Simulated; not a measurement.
Abridged output:

```
Relaxation: its limit of steps is 50 (relax.max_steps)
Pseudopotential: Sb, paw, valence charge 15
Pseudopotential: Al, paw, valence charge 3
Crystal: 2 atoms, lattice volume = 58.315 Å³
Basis set: ecut = 500 eV, 1459 PW (Γ), exchange–correlation on 128×128×128 points (64 copies of the dense FFT grid, shifted against one another)
Bands: 13, of which v1, the nominal top of the filled ones, is band 9 counted from 1 (8 counted from 0)
Symmetry: 8 space group operations
k-points: 196 of 2197 (time reversal used)
Functional: x = r2scan, c = r2scan; τ floored in thin density (d = 2e-4 eV/Å³)
SCF iter   1: F=—  HF=-7040.058213 eV  |F-HF|=—  |Δ(HF+E_count)|=         —  Δρ=3.60e-3  dr2=7.04e-3  dr2_τ=6.19e-3  ethr=1.77e-3  ⟨swp⟩=6.3  Hψ=17410  notcnv=0
SCF iter   2: F=—  HF=-7040.074944 eV  |F-HF|=—  |Δ(HF+E_count)|=   1.67e-2  Δρ=1.42e-3  dr2=1.09e-3  dr2_τ=1.10e-5  ethr=3.91e-5  ⟨swp⟩=2.1  Hψ=6614  notcnv=0
SCF 1 converged in 8 iterations: F = -7040.075030 eV  dr2 = 4.56e-11
relax step   1: F+E_penalty+E_count = -7040.07502994 eV  Δ(F+E_penalty+E_count) = +0.000e0 eV  max|allowed force component| = 6.939e-17 eV/Å  Δτ_max = 0.0000 Å  (8 SCF iters, accepted)
Crystal: 2 atoms, lattice volume = 58.315 Å³
SCF iter   1: F=—  HF=-7040.075030 eV  |F-HF|=—  |Δ(HF+E_count)|=         —  Δρ=3.26e-7  dr2=4.55e-11  dr2_τ=7.75e-13  ethr=1.00e-12  ⟨swp⟩=2.0  Hψ=17706  notcnv=0
SCF iter   2: F=-7040.075030 eV  HF=-7040.075030 eV  |F-HF|=3.64e-12  |Δ(HF+E_count)|=  5.46e-12  Δρ=1.05e-7  dr2=6.24e-12  dr2_τ=1.05e-13  ethr=1.00e-12  ⟨swp⟩=4.0  Hψ=7502  notcnv=0
SCF 2 converged in 2 iterations: F = -7040.075030 eV  dr2 = 6.24e-12
SCF converged after 2 iterations
Free energy (F): -7040.075030 eV
Internal energy: -7040.075030 eV  (E = F + TS)
E sigma→0 (E₀):  -7040.075030 eV
Fermi energy:    6.717559 eV
--- Forces (eV/Å), atoms counted from 1 ---
  atom   1  Sb     0.00000000    -0.00000000     0.00000000
  atom   2  Al    -0.00000000     0.00000000     0.00000000
--- Stress (GPa, compression-positive) ---
        0.443364       0.000000       0.000000
        0.000000       0.443364       0.000000
        0.000000       0.000000       0.908442
  P = ⅓ Tr σ = 0.5984 GPa (5.984 kbar)
--- Relaxed structure (1 steps of the walk, 1 accepted, 0 SCFs on fresh bases) ---
  atoms:
    - { symbol: Sb, position: [0.7499999999999999, 0.7499999999999999, 0.7500000000000001] }
    - { symbol: Al, position: [0.0, 0.0, 0.0] }
```

Task: What was computed, and what are the main results?

Result: AlSb, 2 atoms in the cell, with r2SCAN, no spin-orbit coupling. The last SCF converged to F = -7040.075030 eV, or -3520.0375 eV per atom, at a pressure of 0.60 GPa. The total energy compares only with runs of the same code, potentials and settings.

Spin-orbit coupling, missing from the scalar runs, can matter with Sb. The cells carry an imposed strain or load. Stability against distortions was not tested. The cell was made from AlSb in the zinc blende structure (space group F-43m, No. 216) by this change: uniaxial strain ε_zz = −1.04 %.

Keys are those of the program.
